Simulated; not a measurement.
MgO₂H₂ (P-3m1, No. 164) was calculated with BLYP (plane waves, PAW).

Run with plane-wave cutoff 520 eV, 12×12×8 k mesh (along the axes of the cell as run), Fermi–Dirac smearing 0.01 eV, scalar-relativistic PAW data made under PBE.

Response to compression and expansion:

Shape and atoms are relaxed at each volume.

```
V (Å³/atom)  P (GPa)  direct gap at Γ (eV)  c (Å)  a (Å)
-----------  -------  --------------------  -----  -----
8.732           0.84                 4.161  4.930  3.198
8.914           0.36                 4.049  5.012  3.204
9.096           0.00                 3.941  5.099  3.209
9.278          -0.23                 3.837  5.191  3.212
9.459          -0.38                 3.738  5.286  3.214
```

A straight line through the gaps at Γ against ln V gives a volume deformation potential dE_g(Γ)/d ln V of -5.3 eV: the gap at Γ widens under compression.

Note: the cell is over a tenth larger than the published one: the level's own overestimate first of all, though another phase or state, or a fault of the published cell, is possible; the bulk modulus comes from volumes at which shape and atoms were relaxed.

The program is a first-principles code.
